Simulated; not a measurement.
Subject: the formation energy of SiB6 (R-3m) from the elements. Reaction: 6 B (R-3m) + Si (diamond) → SiB6 (R-3m). The sign is products less reactants. The value is per atom of the solid.

SiB6 (R-3m), 14 atoms in the cell; this is a structure built by hand that this text hasn't matched to a measured one, k-point mesh 8×8×8 on the run's own vectors.
```
CELL_PARAMETERS angstrom
      3.05123     1.76163     4.03648
     -3.05123     1.76163     4.03648
      0.00000    -3.52326     4.03648
ATOMIC_POSITIONS crystal
  B  0.32741 0.01378 0.01378
  B  0.01378 0.32741 0.01378
  B  0.01378 0.01378 0.32741
  B  0.82272 0.27423 0.82272
  B  0.82272 0.82272 0.27423
  B  0.27423 0.82272 0.82272
  B  0.17728 0.72577 0.17728
  B  0.17728 0.17728 0.72577
  B  0.72577 0.17728 0.17728
  B  0.67259 0.98622 0.98622
  B  0.98622 0.67259 0.98622
  B  0.98622 0.98622 0.67259
  Si 0.59671 0.59671 0.59671
  Si 0.40329 0.40329 0.40329
```

B (R-3m), 12 atoms in the cell, k-point mesh 8×8×8 on the run's own vectors. Conventional cell: a = b = 4.898 Å, c = 12.546 Å, α = β = 90.00°, γ = 120.00°.

Si (diamond, Fd-3m), 2 atoms in the cell, k-point mesh 10×10×10 on the run's own vectors. Conventional cell: a = b = c = 5.4697 Å, α = β = γ = 90.00°.

All numbers come from an electronic-structure code, plane waves with PAW, its PAW set soft_1, cutoff 500 eV. The structures are at rest with PBE; other levels are single points on them. Neutral cells; Fermi-Dirac smearing of at most 0.05 eV in the solids, energies taken to zero width. The lattices are those relaxed with PBE, so at other levels the solids can be strained. A dispersion term (D3(BJ), or D4 for r2SCAN) was computed beside these levels and is taken off wherever the name lacks it. Space groups of crystals are read within 0.01 Å. Static lattices, no vibrational contributions. No structure search was made; lower ones may exist.

### Question
Give the value at the level r2SCAN.

### Answer
0.05 eV/atom, for 6 B (R-3m) + Si (diamond) → SiB6 (R-3m).
